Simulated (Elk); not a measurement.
# Converging shifted k-point meshes: Y (P-3m1, 2 atoms in the cell)

```
CELL_PARAMETERS angstrom
      1.81953    -3.15151     0.00000
      1.81953     3.15151     0.00000
      0.00000     0.00000     5.71281
ATOMIC_POSITIONS crystal
  Y  0.33333 0.66667 0.25875
  Y  0.66667 0.33333 0.75000
```

Level of theory: PBE, all-electron FP-LAPW, Elk's shipped species files, default APW+lo basis (Elk).

Base settings: xctype = 20; rgkmax = 7; stype = 3; swidth = 0.00367493 Ha; ngridk = 5 5 3.

In this ladder: vkloff = 0.5 0.5 0.5.

Only quantities that move along the ladder and can be compared are tabulated.

The starting cell has typed, rounded lattice constants, without a prior relaxation at this level. Its lattice was rescaled by up to half a per cent. One atom was moved a little off its site on purpose. Values depend on the basis (sphere radii, cutoffs, local orbitals), which need not be converged. Without a gap this mesh is coarse (it stands for a supercell whose shortest vector is 17 Å).

```tsv
ngridk	free energy less the last step's (meV/atom)
2 2 1	403.55
2 2 2	167.90
3 3 2	-7.57
4 4 2	-2.89
4 4 3	-3.43
6 6 3	-2.83
7 7 4	1.37
9 9 5	-0.18
11 11 6	0.10
12 12 7	0.00
```

Coarsest ngridk that holds the free energy within 0.5 meV/atom of the last step, with all finer ones: 9 9 5; the step before is off by 1.4 meV/atom.
